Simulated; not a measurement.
Levels about the gap of amorphous Si16O24C12H32 (84 atoms in a cell of 1372 Å³, 1.22 g/cm³; zone centre alone, so wide bands show as single levels with stretches between that a denser mesh fills), at the geometry that PBE relaxed, where it gives 0.0 GPa on a denser mesh. The participation number counts the atoms over which a state spreads; weights are charges in smoothed Voronoi cells. The levels come from a single point, so bond lengths are those of that geometry. Method of the levels: PBE, scalar-relativistic without spin-orbit coupling. Sampling: the zone centre alone; Fermi-Dirac width 0.02 eV; no spin polarisation. At PBE the levels at the empty edge of the gap are localised (band-tail or defect states), and the first more spread-out empty level lies 1.7 eV above the highest filled level at the zone centre; that filled level is itself largest on a Si atom with only 3 neighbours.

Preparation: random packing, a CHGNet melt and quench, and a DFT relaxation. O atoms were pushed apart under 1.9 Å during the dynamics, to hinder bonds among them. The hot cell started wider than the set density and was brought back towards it in steps. It is the lowest in DFT energy of 2 quenches. It is a model cell: composition and starting density were chosen by hand, and all elements were melted together. No dispersion term was used. Its density started from a set value of 1.35 and ended at 1.22 g/cm³. The quench (nominally 500 K/ps over its main leg) was far faster than any real one, so the model tends to hold more defects than a real film. A cell of this size samples the disorder only roughly. Volume and shape were free in the relaxation.

| E - E(highest filled), eV | filling | participation number | largest on | weight Si | weight C | weight O | weight H |
|---|---|---|---|---|---|---|---|
| -2.47 | filled | 7.1 | O, 2 neighbours | 0.15 | 0.28 | 0.47 | 0.11 |
| -2.27 | filled | 7.4 | Si, 4 neighbours | 0.44 | 0.15 | 0.16 | 0.25 |
| -2.13 | filled | 6.1 | C, 3 neighbours | 0.08 | 0.47 | 0.42 | 0.03 |
| -1.80 | filled | 14.4 | Si, 3 neighbours | 0.53 | 0.14 | 0.23 | 0.10 |
| -1.71 | filled | 6.8 | C, 3 neighbours | 0.11 | 0.49 | 0.30 | 0.11 |
| -0.79 | filled | 7.1 | O, 1 neighbours | 0.37 | 0.22 | 0.33 | 0.09 |
| 0.00 | filled | 7.6 | Si, 3 neighbours | 0.70 | 0.05 | 0.14 | 0.11 |
| 0.54 | empty | 3.6 | C, 3 neighbours | 0.04 | 0.47 | 0.37 | 0.12 |
| 1.16 | empty | 4.7 | C, 3 neighbours | 0.22 | 0.41 | 0.27 | 0.10 |
| 1.74 | empty | 14.4 | Si, 3 neighbours | 0.51 | 0.21 | 0.16 | 0.12 |
| 1.92 | empty | 12.6 | C, 3 neighbours | 0.32 | 0.37 | 0.18 | 0.13 |
| 2.53 | empty | 24.0 | Si, 4 neighbours | 0.38 | 0.15 | 0.23 | 0.24 |
| 2.60 | empty | 34.6 | Si, 4 neighbours | 0.33 | 0.12 | 0.24 | 0.32 |
| 2.80 | empty | 37.2 | Si, 4 neighbours | 0.34 | 0.16 | 0.28 | 0.22 |

Most localised among these is the empty level at +0.54 eV, on a C atom, which has 3 neighbours (H 1.11 Å, O 1.25 Å, O 1.30 Å).
